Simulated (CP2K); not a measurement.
**Converging the cutoff of the density grid: Sc (P-3m1, 2 atoms in the cell)**

```
Sc
1.0
    3.31993     0.00000     0.00000
   -1.65996     2.87514     0.00000
    0.00000     0.00000     5.28581
Sc
2
Direct
  0.33333   0.66667   0.25946
  0.66667   0.33333   0.75000
```

Level of theory: PBE, GPW, DZVP-MOLOPT-SR-GTH basis, GTH-PBE potentials (GTH_POTENTIALS) run with CP2K.

Base settings: CUTOFF = 600 Ry; REL_CUTOFF = 40 Ry; SMEAR/METHOD = FERMI_DIRAC; ELECTRONIC_TEMPERATURE = 1160.45 K; KPOINTS/SCHEME = MONKHORST-PACK 4 4 2; GAMMA_CENTERED = T; XC_FUNCTIONAL = PBE; Sc/BASIS_SET = DZVP-MOLOPT-SR-GTH-q11; Sc/POTENTIAL = GTH-PBE-q11; METHOD = GPW.

The mesh stays at the base's, so the ladder's end is converged at best in this setting alone.

Only quantities that move along the ladder and can be compared are tabulated.

The starting cell has typed, rounded lattice constants, without a prior relaxation at this level. Its lattice was rescaled by up to half a per cent. One atom was moved a little off its site on purpose. Values carry the incompleteness of an atom-centred basis. Without a gap this mesh is coarse (it stands for a supercell whose shortest vector is 11 Å).

```tsv
CUTOFF	free energy less the last step's (meV/atom)	largest difference of a force vector from the last step's (eV/Å)
210 Ry	0.56	0.076
240 Ry	3.13	0.007
270 Ry	1.17	0.002
300 Ry	0.82	0.021
330 Ry	0.26	0.020
360 Ry	0.10	0.015
420 Ry	-0.05	0.008
540 Ry	-0.07	0.006
600 Ry	-0.01	0.001
720 Ry	0.04	0.000
900 Ry	0.00	0.000
1200 Ry	-0.02	0.000
1440 Ry	0.00	0.000
```

Coarsest CUTOFF that holds the free energy within 2 meV/atom of the last step, with all finer ones: 270 Ry; the step before is off by 3.1 meV/atom.

Coarsest CUTOFF that holds the forces within 0.01 eV/Å of the last step, with all finer ones: 420 Ry; the step before is off by 0.015 eV/Å.
